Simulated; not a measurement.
A computed series for Rb: alloy series

The parent structure is Rb in the bcc (W type) structure (space group Im-3m, No. 229).

Rb is modelled in the cubic space group Im-3m (No. 229), the bcc (W type) structure, Pearson symbol cI2. Cell: a = 5.7485 Å, b = 5.7485 Å, c = 5.7485 Å, α = 90.00°, β = 90.00°, γ = 90.00°. Rb on 2a is surrounded by 8 Rb at 4.978 Å and 6 Rb at 5.748 Å. (Neighbours: up to the widest gap in distance over summed covalent radii, below 1.35, at either atom.)
(The calculation used a cell of 1 atom; values per cell refer to that cell.)

The other end (x = 1) is H in the bcc (W type) structure (space group Im-3m, No. 229): 2.93 Å³/atom, gap zero. This is a hypothetical atomic metal, not the molecular H2 that hydrogen forms at ambient pressure.

H replaces a fraction x of Rb; each row is one arrangement (x, atoms in the cell, starting space group or random), fully relaxed.

Level of theory: DFT with r2SCAN, PAW potentials and a 500 eV plane-wave cutoff, scalar-relativistic without spin-orbit coupling, and without spin polarisation (magnetic states were not tried).

Candidates:
(a) x(H) = 0.75, 4 atoms, R-3m
(b) x(H) = 0.75, 4 atoms, P4/mmm
(c) x(H) = 0.75, 4 atoms, P2/m
(d) x(H) = 0.25, 4 atoms, P4/mmm
(e) x(H) = 0.5, 4 atoms, P2_1/m

Notes on the quantities. mixing energy:  energy per atom against the two relaxed bcc ends, weighted by x, so a negative value does not show stability against Rb and H2 gas (to 0.01 eV only: unlike meshes or grids).

Question: Order them by mixing energy, lowest first.

Answer: (c) x(H) = 0.75, 4 atoms, P2/m (-1.10 eV/atom), (e) x(H) = 0.5, 4 atoms, P2_1/m (-0.91 eV/atom), (d) x(H) = 0.25, 4 atoms, P4/mmm (-0.32 eV/atom), (a) x(H) = 0.75, 4 atoms, R-3m (-0.03 eV/atom), (b) x(H) = 0.75, 4 atoms, P4/mmm (+0.13 eV/atom)

Candidate (c) relaxed to a cell that holds an H2 molecule (H–H 0.75 Å) beside a separate H; in (a) and (b) the H atoms stay unpaired. These are small ordered cells, not random alloys; other orderings at the same x differ. Semilocal Kohn–Sham gaps tend to fall short of experiment. Relaxations keep the symmetry of their start, so a distortion to a lower symmetry is not found, though they can end in a higher one: (a) went from R-3m to Im-3m, and (e) from P2_1/m to a nearly CsCl-type cell.
